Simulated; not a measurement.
We consider SrO2 (I4/mmm, No. 139; cell taken from a computed entry), described by PBE0 (PAW).

Settings: plane-wave cutoff 460 eV, 10×10×10 k mesh, Fermi–Dirac smearing 0.01 eV, scalar-relativistic PAW data made under PBE.

Cell (relaxed with PBEsol):

```cif
data_O4Sr2
_chemical_formula_sum 'Sr2 O4'
_space_group_name_H-M_alt 'I4/mmm'
_space_group_IT_number 139
_space_group_name_Hall '-I 4 2'
_cell_length_a 3.51393
_cell_length_b 3.51393
_cell_length_c 6.61355
_cell_angle_alpha 90.000
_cell_angle_beta 90.000
_cell_angle_gamma 90.000
loop_
_atom_site_label
_atom_site_type_symbol
_atom_site_symmetry_multiplicity
_atom_site_Wyckoff_symbol
_atom_site_fract_x
_atom_site_fract_y
_atom_site_fract_z
_atom_site_occupancy
Sr1 Sr 2 a 0.00000 0.00000 0.00000 1
O1 O 4 e 0.00000 0.00000 0.38827 1
```
(The calculation used a cell of 3 atoms; values per cell refer to that cell.)

Problem. What does this level give for the band gap and Γ–Γ gap?

Solution. 
- band gap: 5.40 eV (on the SCF k mesh)
- Γ–Γ gap: 7.84 eV

Note: cell and atoms aren't relaxed at this level (largest force component 0.45 eV/Å, pressure 1.4 GPa).

Spin–orbit coupling is not included.

Computing time: roughly 6 core-minutes.

The program is an electronic-structure code.
